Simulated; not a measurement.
# GaAs (P4/mmm): band-structure transport figures

Data:

```xyz
2
Lattice="2.6858 0.0000 0.0000 0.0000 2.6858 0.0000 0.0000 0.0000 5.3444" Properties=species:S:1:pos:R:3 pbc="T T T"
Ga     0.0000     0.0000     2.6722
As     0.0000     0.0000     0.0000
```

Calculation: PBEsol with spin-orbit coupling, rigid bands (plane waves, PAW). Condition of this run: spin-orbit coupling switched on. How the cell was made: cell and atoms relaxed with PBEsol.

The density of states at the Fermi level is 0.849 states/(eV·cell), both spins and the bare Sommerfeld coefficient is 1.00 mJ/(mol of atoms·K²). The drude plasma energy is 11.4 (x), 11.4 (y), 8.3 (z) eV. The root-mean-square Fermi velocity comes out as 1.4e6 m/s and the resistivity times τ comes out as 3.8 (x), 3.8 (y), 7.1 (z) ×10⁻²² Ω·m·s.

A metal at this level (no band gap); rigid bands, thermally averaged at 300 K, both spins. τ is one relaxation time for all states.

GaAs (P4/mmm) is not the form stable at room temperature and pressure; it is a metastable, high-pressure, high- or low-temperature or hypothetical form.
